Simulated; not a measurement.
**Point defect Si interstitial started as a split pair with Si in 6H silicon carbide**

Level of theory: PBE, PAW (plane waves to 420 eV). Cell: 144 sites, 3×2×1 repeats of a cell of 24 atoms; final energies on a 2×2×1 shifted mesh. Site at the start: split with Si(h). Finite-size correction: monopole term and site-potential alignment. Dielectric constants: PBE linear response of the host. Host gap at this level: 2.01 eV. These values are not converged in cell size to better than tenths of an eV. The semilocal functional narrows the gap, so deep levels can fall outside it. Spin–orbit coupling is left out. Each state is the lowest found from its start.

Formation energies E_f are given with the Fermi level at the valence-band maximum. Chemical conditions: C-rich (Δμ(Si) = -0.41 eV; only phases computed here count, gases as isolated molecules at 0 K); Si-rich (Δμ(Si) = 0.00 eV; only phases computed here count, gases as isolated molecules at 0 K). Reference phases: Si: silicon.

The name describes the start; the neighbours show where the atoms ended.

Charges with a result: +2, +1, 0, −1. Others weren't obtained, and one of them could lie lower, also by skipping a charge.

```csv
charge,moment (μB),largest move off a lattice site (Å),neighbours of the last Si atom of the defect at the end (Å),image correction with alignment (eV),"E_f, C-rich (eV)","E_f, Si-rich (eV)"
+2,not spin-polarised,0.22,"C 1.86, C 1.91, C 1.91, C 2.06, Si 2.32",0.79,5.85,5.44
+1,1.0,0.25,"C 1.77, C 1.94, C 1.94, Si 2.20, Si 2.41, Si 2.54, Si 2.54",0.28,7.99,7.58
0,not spin-polarised,0.25,"C 1.79, C 1.98, C 1.98, Si 2.18, Si 2.33, Si 2.43, Si 2.43",0.00,9.10,8.69
−1*,fractional,0.24,"C 1.87, C 1.91, C 1.91, C 2.04, Si 2.34",–,–,–
```

* At this level the carrier isn't localised at the defect: at charge −1 electrons occupy the conduction band. Such a state is shallow or no state of the defect, and this cell gives it no level.

No other site or start that was run ended lower by more than 0.1 eV.

Transition levels above the valence-band maximum: ε(+2/+1) = 2.14 eV; ε(+1/0) = 1.11 eV. On the lower envelope of the bound states, inside the gap: (+2/0) at 1.62 eV; the others aren't thermodynamic.

Flagged in the runs: a doubtful potential alignment, a host whose relaxation on this sampling wasn't shown to rest.
